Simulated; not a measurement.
Consider RbCaH₃ in the cubic perovskite structure (space group Pm-3m, No. 221; a = 4.472 Å). Axes: x, y, z lie along the cube axes.

The change: tensile biaxial strain of 0.88 % in the plane normal to [001], as in epitaxy on a mismatched substrate; the out-of-plane cell vector and the atoms relax.

Levels (PAW): PBEsol (420 eV, no spin-orbit coupling); r2SCAN (500 eV, no spin-orbit coupling); HSE06 (420 eV, no SOC).

At the geometry relaxed with PBEsol, these levels gave the following band gaps, in shuffled order: (a) 4.44 eV, (b) 3.75 eV, (c) 3.05 eV.

Task: Match each gap to its level.

Result: (a) HSE06; (b) r2SCAN; (c) PBEsol.

Single points use the geometry relaxed with PBEsol. HSE06 gaps are upper bounds (no full band path). Whether these cells are dynamically stable was not tested. Many cubic perovskites are stable only at high temperature; tilts and polar distortions were not tested.
